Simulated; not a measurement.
# Fe2As: response to strain

Take Fe₂As (space group P4/nmm, No. 129; a = 3.570 Å, c = 5.765 Å; ferromagnetic) as the base. Axes: x, y, z lie along a, b, c of the conventional cell.

Strains are applied to the cell and any free atomic positions relax; under biaxial strain the out-of-plane vector relaxes too; under stress the whole cell relaxes.

Level of theory: plane-wave PAW DFT at the PBEsol level (unnamed code 420 eV), without spin-orbit coupling.

Notes on the quantities. pressure: mean of the normal stresses, compression positive.

| case | pressure | largest site moment | volume per atom |
|---|---|---|---|
| base | 0.0 GPa | 2.15 μB | 12.25 Å³ |
| biaxial strain +1.05 %, plane normal [001], relaxed out of plane | (withheld) | (withheld) | (withheld) |
| biaxial strain +4.26 %, plane normal [001], relaxed out of plane | -4.5 GPa | 2.49 μB | 12.88 Å³ |
| isotropic strain −2.99 % | 18.6 GPa | 1.57 μB | 11.18 Å³ |
| uniaxial stress, 3 GPa compression along z | – | 2.24 μB | 12.27 Å³ |

### Question
Some entries are withheld; estimate them.

### Answer

- biaxial strain +1.05 %, plane normal [001], relaxed out of plane, pressure: -1.0 GPa
- biaxial strain +1.05 %, plane normal [001], relaxed out of plane, largest site moment: 2.27 μB
- biaxial strain +1.05 %, plane normal [001], relaxed out of plane, volume per atom: 12.40 Å³

The magnetic state is the one reached from the starting moments; the real material's order can differ, and small cells can't hold many antiferromagnetic ones. Without a gap, meshes like the base's 13×13×8 leave anisotropic stresses uncertain by several tenths of a GPa, and small strain energies with them. Stability under load was not tested beyond the relaxation.
